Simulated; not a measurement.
**A computed series for Rb2P3: pressure series**

Base system: Rb₂P₃ (space group Fmmm, No. 69).

```xyz
10
Lattice="0.0000 4.7781 7.2890 4.4536 0.0000 7.2890 4.4536 4.7781 0.0000" Properties=species:S:1:pos:R:3 pbc="T T T"
Rb     2.2268     2.3891     3.6445
Rb     6.6804     7.1672    10.9336
Rb     4.4536     6.9174     7.2890
Rb     4.4536     2.6388     7.2890
P      4.4536     4.7781    12.4086
P      4.4536     4.7781     2.1695
P      1.8653     4.7781     6.2102
P      7.0419     4.7781     8.3679
P      7.0419     4.7781     6.2102
P      1.8653     4.7781     8.3679
```

Cell and atoms are relaxed at each pressure.

The values are results of plane-wave PAW DFT at the PBEsol level (unnamed code 420 eV), no spin-orbit coupling, not measurements.

Computed cases, in order: pressure −2 GPa; pressure −1 GPa; 0 GPa (base); pressure 3 GPa; pressure 7 GPa; pressure 15 GPa; pressure 30 GPa; pressure 50 GPa; pressure 75 GPa; pressure 100 GPa.

Q: Between which two neighbouring cases does the band gap open or close?

A: Between pressure 7 GPa (0.55 eV) and pressure 15 GPa (zero). The whole series: pressure −2 GPa: 0.74 eV; pressure −1 GPa: 0.67 eV; 0 GPa (base): 0.63 eV; pressure 3 GPa: 0.53 eV; pressure 7 GPa: 0.55 eV; pressure 15 GPa: zero; pressure 30 GPa: zero; pressure 50 GPa: zero; pressure 75 GPa: zero; pressure 100 GPa: zero.

The mesh was chosen for an insulator and is coarse for the gapless case. From pressure 7 GPa on, at least one axis ratio of the conventional cell lies over 15 % from the base's, so the cell there is far from its starting form. Load acts through the strain it causes; cell and atoms are relaxed under it. Whether these cells are dynamically stable was not tested. Competing high-pressure phases were not computed. All final runs are without spin polarisation. The zero or small gap of Rb2P3 under pressure 15 GPa and Rb2P3 under pressure 30 GPa can change with the level of theory.
